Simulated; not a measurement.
## (CdS)7/(MgSe)7 wurtzite (11-20) superlattice on CdS (MgSe held in this type, which need not be the stable form)

A (11-20) superlattice of 7 layers of CdS and 7 of MgSe (both in the wurtzite type), in-plane lattice that of CdS; the cell holds Cd14S14Mg14Se14 (MgSe held in this type, which need not be the stable form). Offsets are the edge of MgSe less that of CdS.

Methods: PBE (plane waves to 420 eV, PAW); HSE06 (plane waves to 420 eV, PAW). Geometries and values that name no level are of the first. Scalar-relativistic, without spin–orbit coupling; PBE gaps are too small against experiment. Its k-point mesh 4×4×1, Fermi–Dirac width 0.01 eV. HSE06 ran on meshes of its own (3×3×1, 3×3×5); its edges and gaps are taken over the mesh and over extra points off it, mostly where PBE has its edges.

| Property | Value |
|---|---|
| period | 29.71 Å |
| in-plane lattice vector | 7.268 Å |
| strain of bulk MgSe held on this lattice, in plane and along the normal | -1.43 and -0.52 %, then +1.05 % |
| PBE gap of the superlattice over the mesh and listed points off it | 1.52 eV |
| HSE06 gap of the superlattice over the mesh and listed points off it | 2.51 eV |
| valence offset, MgSe less CdS (PBE) | -0.21 eV |
| valence offset, MgSe less CdS (HSE06 edges on the PBE line-up) | -0.21 eV |
| conduction offset, MgSe less CdS (HSE06 edges on the PBE line-up) | +1.22 eV |
| alignment (HSE06 edges on the PBE line-up) | type I (straddling) |
| valence offset with the HSE06 line-up | -0.16 eV |
| conduction offset with the HSE06 line-up | +1.26 eV |

```xyz
56
Lattice="7.2681 0.0000 0.0000 0.0000 6.8289 0.0000 0.0000 0.0000 29.7128" Properties=species:S:1:pos:R:3 pbc="T T T"
Cd    -0.0251     0.0483     0.0513
S      0.0258     2.6193     0.0219
Cd     4.8705     3.4628     0.0513
S      4.8196     6.0337     0.0219
Cd     3.6214     0.0490     2.1304
S      3.6468     2.6208     2.1438
Cd     1.2240     3.4634     2.1304
S      1.1986     6.0353     2.1438
Cd    -0.0076     0.0509     4.2410
S      0.0085     2.6232     4.2315
Cd     4.8530     3.4654     4.2410
S      4.8369     6.0376     4.2315
Cd     3.6300     0.0482     6.3349
S      3.6387     2.6203     6.3349
Cd     1.2154     3.4626     6.3349
S      1.2066     6.0348     6.3349
Cd    -0.0076     0.0509     8.4289
S      0.0085     2.6232     8.4384
Cd     4.8530     3.4654     8.4289
S      4.8369     6.0376     8.4384
Cd     3.6214     0.0490    10.5395
S      3.6468     2.6208    10.5260
Cd     1.2240     3.4634    10.5395
S      1.1986     6.0353    10.5260
Cd    -0.0251     0.0483    12.6185
S      0.0258     2.6193    12.6479
Cd     4.8705     3.4628    12.6185
S      4.8196     6.0337    12.6479
Mg     3.6767    -0.0686    14.7066
Se     3.6176     2.5209    14.7751
Mg     1.1687     3.3458    14.7066
Se     1.2278     5.9354    14.7751
Mg     0.0085    -0.0589    16.8998
Se     0.0148     2.5317    16.8813
Mg     4.8369     3.3556    16.8998
Se     4.8306     5.9462    16.8813
Mg     3.6390    -0.0630    19.0346
Se     3.6541     2.5294    19.0460
Mg     1.2064     3.3515    19.0346
Se     1.1912     5.9438    19.0460
Mg     0.0010    -0.0599    21.1913
Se     0.0243     2.5325    21.1913
Mg     4.8444     3.3545    21.1913
Se     4.8210     5.9469    21.1913
Mg     3.6390    -0.0630    23.3480
Se     3.6541     2.5294    23.3366
Mg     1.2064     3.3515    23.3480
Se     1.1912     5.9438    23.3366
Mg     0.0085    -0.0589    25.4828
Se     0.0148     2.5317    25.5013
Mg     4.8369     3.3556    25.4828
Se     4.8306     5.9462    25.5013
Mg     3.6767    -0.0686    27.6761
Se     3.6176     2.5209    27.6075
Mg     1.1687     3.3458    27.6761
Se     1.2278     5.9354    27.6075
```
